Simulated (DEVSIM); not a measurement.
Structure: Cr/Ta2O5/p-In0.53Ga0.47As capacitor, at 300 K.

```tsv
layer (left to right)	material	thickness (nm)	Na (cm⁻³)
1	Ta2O5	12.0	-
2	In0.53Ga0.47As	680	7e17
```

Metal gate on the left, work function 4.5 eV. Fixed charge at the semiconductor interface 0 cm⁻² (in units of +e); no interface traps.

The device is made up for the run: typed textbook-type constants, with dimensions and the other settings drawn at random. Values at 300 K; Nc and Nv go as T^1.5, mobilities as T to minus their exponent, the gap by Varshni's rule with the affinity fixed.

```csv
parameter,Ta2O5,In0.53Ga0.47As
gap (eV),4.4,0.74
affinity (eV),3.3,4.51
permittivity,24,13.9
Nc (cm⁻³),-,2.1e17
Nv (cm⁻³),-,7.7e18
Varshni α (eV/K),-,0.00035
Varshni β (K),-,190
```

Model (solved in DEVSIM): 1D Poisson equation in equilibrium, Boltzmann statistics, complete ionisation; no quantum confinement or tunnelling. Metal contacts follow the ideal Schottky-Mott rule: no Fermi-level pinning, no interface dipoles.

The temperature was swept, all else fixed.

```csv
temperature (K),minimum of the low-frequency capacitance (μF/cm²),flat-band voltage (V)
250,0.287,-0.72
300,0.298,-0.69
350,0.307,-0.66
400,0.319,-0.62
450,0.335,-0.59
500,0.355,-0.55
```

From the first row to the last the minimum of the low-frequency capacitance goes from 0.287 to 0.355. From the first row to the last the flat-band voltage goes from -0.72 to -0.55.
